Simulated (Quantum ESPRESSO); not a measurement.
## Several settings converged on Bi₂Se₃ (R3m, 5 atoms in the cell)

```yaml
crystal:
  lattice:
    - [9.66929, -2.08035, 0.00000]
    - [9.66929, 2.08035, 0.00000]
    - [9.22170, 0.00000, 3.57537]
  atoms:
    - { symbol: Bi, position: [0.40274, 0.40274, 0.40274] }
    - { symbol: Bi, position: [0.59900, 0.59900, 0.59900] }
    - { symbol: Se, position: [0.00000, 0.00000, 0.00000] }
    - { symbol: Se, position: [0.21200, 0.21200, 0.21200] }
    - { symbol: Se, position: [0.78800, 0.78800, 0.78800] }
```

Base method: PBE, GBRV 1.5 ultrasoft (PBE) pseudopotentials (plane waves; Quantum ESPRESSO).

Base settings: ecutwfc = 40 Ry; ecutrho = 200 Ry; occupations = smearing; smearing = fd; degauss = 0.00147 Ry; potentials = {Bi: bi_pbe_v1.uspp.F.UPF, Se: se_pbe_v1.uspp.F.UPF}; K_POINTS = automatic 3 3 3 0 0 0; conv_thr = 1e-11 Ry.

The count of work is k-points × plane waves × bands × iterations; it is no time. 

**The plane-wave cutoff**

Moved along: ecutrho.

The second cell is the first with its lattice scaled by 0.98.

The mesh stays at the base's, so the ladder's end is converged at best in this setting alone.

Only quantities that move along the ladder and can be compared are tabulated; the gap is left out on so coarse a mesh.

```csv
ecutwfc,free energy less the last step's (meV/atom),energy of the compressed cell less the first (meV/atom),pressure (GPa),largest difference of a force vector from the last step's (eV/Å),count of work / last
14 Ry,139.61,46.35,6.31,0.326,0.079
18 Ry,233.73,42.15,0.96,0.013,0.11
40 Ry,12.76,42.30,1.57,0.001,0.38
80 Ry,0.00,42.26,1.86,0.000,1.0
```

Coarsest ecutwfc that holds the forces within 0.02 eV/Å of the last step, with all finer ones: 18 Ry, at 0.11 of the last step's count of work; the step before is off by 0.33 eV/Å.

Coarsest ecutwfc that holds the pressure within 1 GPa of the last step, with all finer ones: 18 Ry, at 0.11 of the last step's count of work; the step before is off by 4.4 GPa.

Coarsest ecutwfc that holds the free energy within 5 meV/atom: not settled: the last two steps still differ by 13 meV/atom, over half the tolerance, so the ladder does not show it.

**The density cutoff**

The mesh stays at the base's, so the ladder's end is converged at best in this setting alone.

Only quantities that move along the ladder and can be compared are tabulated; the gap is left out on so coarse a mesh.

```tsv
ecutrho	free energy less the last step's (meV/atom)	pressure (GPa)	largest difference of a force vector from the last step's (eV/Å)
80 Ry	-51.03	4.68	0.077
160 Ry	-1.05	1.63	0.002
200 Ry	0.06	1.57	0.000
400 Ry	0.00	1.57	0.000
```

Coarsest ecutrho that holds the free energy within 0.5 meV/atom of the last step, with all finer ones: 200 Ry; the step before is off by 1.0 meV/atom.

Coarsest ecutrho that holds the forces within 0.02 eV/Å of the last step, with all finer ones: 160 Ry; the step before is off by 0.077 eV/Å.

Coarsest ecutrho that holds the pressure within 0.1 GPa of the last step, with all finer ones: 160 Ry; the step before is off by 3.1 GPa.

On the base run: the starting cell has typed, rounded lattice constants, without a prior relaxation at this level. Its lattice was rescaled by up to half a per cent. One atom was moved a little off its site on purpose.
